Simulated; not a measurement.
Starting geometry of a relaxation of a model of amorphous Zr20O42Si, as a machine-learned potential (CHGNet) left it. It is a model cell: composition and starting density were chosen by hand, and all elements were melted together.

```xyz
63
Lattice="9.3430 0.0000 0.0000 0.0000 9.3430 0.0000 0.0000 0.0000 9.3430" Properties=species:S:1:pos:R:3 pbc="T T T"
Zr     8.3164     7.3109     4.0925
Zr     8.4560     3.7262     3.8279
Zr     8.7164     8.6252     8.1816
Zr     5.6091     7.3578     7.2465
Zr     2.5895     1.8528     8.4305
Zr     7.4924     6.0109     0.8253
Zr     6.8828     0.6212     2.1498
Zr     2.9148     6.3683     4.8079
Zr     1.7939     2.9733     5.6650
Zr     2.4462     2.8133     2.3898
Zr     2.5633     7.7162     8.4569
Zr     0.9237     9.1479     2.0280
Zr     4.5651     7.3826     2.0070
Zr     4.1910     4.8108     9.0350
Zr     1.2995     5.8785     1.7954
Zr     4.1272     0.5672     4.6779
Zr     8.8313     2.4836     0.1254
Zr     7.4803     1.1693     5.7597
Zr     5.0978     3.8020     5.8920
Zr     9.2797     5.2670     7.2234
O      3.7068     2.8614     4.4499
O      6.8775     3.3342     5.0560
O      1.2460     3.8137     3.7737
O      8.5847     0.3428     0.7608
O      8.6296     9.2348     3.3244
O      0.9877     7.1991     3.6298
O      1.4217     1.5895     0.9253
O      3.6254     3.0722     0.6862
O      1.4156     0.0456     8.2969
O      5.4454     8.8425     5.8802
O      4.5535     7.1605     9.0875
O      8.2166     8.5418     5.9268
O      6.4872     1.8709     0.3234
O      5.8984     1.9476     7.0225
O      0.8938     3.1961     7.7354
O      8.3880     1.3112     7.6845
O      6.5182     8.9494     8.3269
O      1.7118     5.0686     6.0150
O      9.2987     7.2821     0.8812
O      4.1717     0.5993     8.5632
O      5.5883     5.4071     1.1911
O      8.4077     5.5873     5.4139
O      2.7410     1.1842     6.2005
O      3.4840     7.2489     6.6840
O      4.7027     5.5166     4.9313
O      9.2146     2.2121     5.1601
O      2.4895     7.9344     1.2957
O      7.5767     6.7512     8.1459
O      6.7571     7.5227     2.5259
O      3.7625     8.0563     3.8866
O      5.4997     5.1656     7.4596
O      0.9859     3.9396     1.2941
O      2.2529     0.9513     3.2506
O      4.9965     9.3206     1.8104
O      0.7397     7.0592     7.5765
O      8.2036     4.4295     9.0226
O      3.5476     3.4465     7.3744
O      8.5039     5.5016     2.6500
O      2.3679     5.7088     9.2082
O      3.1309     5.7086     2.7215
O      6.1118     1.0850     4.0175
O      8.0303     2.5618     2.2388
Si     5.7517     1.0750     8.4363
```

Computed with PBE, scalar-relativistic without spin-orbit coupling (plane waves to 420 eV, PAW). Sampling: the zone centre alone; Fermi-Dirac width 0.02 eV; no spin polarisation. The cell may change its volume, not its shape.

Bonds are counted up to Zr-Zr 3.41 Å, Zr-O 2.60 Å, Zr-Si 2.93 Å, O-O 1.58 Å, O-Si 2.12 Å, Si-Si 2.60 Å. Two cations that share two anions don't count as bonded, nor two that share one unless they lie closer than Zr-Zr 3.32 Å, Zr-Si 2.85 Å, Si-Si 2.38 Å.

Q: What does the relaxation do?

A: The energy falls by 11 meV/atom in 11 steps, and the largest force component goes from 0.61 to 0.023 eV/Å. Self-consistency was reached. The volume changes by -3.3 %, to 788.7 Å³ (the energy change holds a step of up to some meV/atom where a fresh plane-wave basis is taken at the new cell). Stress components of up to 2.7 GPa stay. Mean coordination at one set of cut-offs (metal atoms count anions alone where O, N, F or Cl are present): Zr 6.50 to 6.50, O 3.19 to 3.19, Si 4.00 to 4.00.

Q: Which 6 atoms move most, and how (Å, apart from the cell's own change and a common shift)?

A: 
```tsv
atom	dx	dy	dz
O32	-0.23	-0.10	-0.02
O55	-0.01	0.09	-0.18
O30	-0.15	0.02	0.10
O59	-0.10	-0.01	-0.12
O60	-0.01	-0.10	-0.09
Zr10	0.05	0.12	0.00
```
